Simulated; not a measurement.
CsPbBr3, pressure series

Start from CsPbBr3 in the cubic perovskite structure (space group Pm-3m, No. 221; a = 6.0028 Å).

Cell and atoms are relaxed at each pressure.

Method: PBE/PAW, no SOC.

Notes on the quantities. electron mass: degenerate bands, along [100].

| variant | hole mass | electron mass | lattice parameter a |
|---|---|---|---|
| base | 0.18 mₑ (at R) | 0.091, 0.84, 0.84 mₑ (at R) | 600.3 pm |
| pressure −2 GPa | 0.27 mₑ (at R) | 0.11, 1.1, 1.1 mₑ (at R) | 632.3 pm |
| pressure −1 GPa | 0.21 mₑ (at R) | 0.100, 0.92, 0.92 mₑ (at R) | 612.9 pm |
| pressure 0.3 GPa | 0.17 mₑ (at R) | 0.088, 0.82, 0.82 mₑ (at R) | 597.1 pm |
| pressure 0.7 GPa | 0.16 mₑ (at R) | 0.085, 0.80, 0.80 mₑ (at R) | 593.3 pm |
| pressure 1.5 GPa | 0.14 mₑ (at R) | 0.080, 0.76, 0.76 mₑ (at R) | 586.5 pm |
| pressure 3 GPa | 0.11 mₑ (at R) | 0.070, 0.70, 0.70 mₑ (at R) | 576.4 pm |
| pressure 5 GPa | 0.085 mₑ (at R) | 0.058, 0.65, 0.65 mₑ (at R) | 565.7 pm |
| pressure 7.5 GPa | 0.057 mₑ (at R) | 0.044, 0.61, 0.61 mₑ (at R) | 555.3 pm |
| pressure 10 GPa | 0.032 mₑ (at R) | 0.028, 0.57, 0.57 mₑ (at R) | 546.8 pm |

Spin-orbit coupling, missing from the scalar runs, can matter with Pb. The levels and masses belong to the bands next to the band gap. Load acts through the strain it causes; cell and atoms are relaxed under it. Effective masses come from finite differences of ±0.01 Å⁻¹. Stability against distortions was not tested. Competing high-pressure phases were not computed. Many cubic perovskites are stable only at high temperature; tilts and polar distortions were not tested. This is not the structure that CsPbBr3 has at room temperature and ambient pressure.
